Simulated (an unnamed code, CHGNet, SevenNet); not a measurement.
**VSi2 (P6₂22, No. 180): properties by level of theory**

```tsv
level (code)	lattice parameter a (Å)	lattice parameter c (Å)
CHGNet-r²SCAN	(withheld)	(withheld)
SevenNet-0	4.563	(withheld)
PBEsol (unnamed code)	(withheld)	(withheld)
PBE-D3(BJ) (unnamed code)	(withheld)	6.296
PBE-D4 (unnamed code)	4.513	6.314
```

Some entries are withheld; supply them.


- CHGNet-r²SCAN, lattice parameter a (Å): 4.457
- CHGNet-r²SCAN, lattice parameter c (Å): 6.493
- SevenNet-0, lattice parameter c (Å): 6.390
- PBEsol (unnamed code), lattice parameter a (Å): 4.522
- PBEsol (unnamed code), lattice parameter c (Å): 6.323
- PBE-D3(BJ) (unnamed code), lattice parameter a (Å): 4.497

The unnamed code's density-functional and Hartree–Fock values are scalar-relativistic unless marked +SOC, with PAW data made under PBE.

The crystal itself was run without spin with PBEsol, PBE-D3(BJ), PBE-D4; a magnetic state was not tried in these runs.

The computed numbers hold no vibrational or temperature effects.
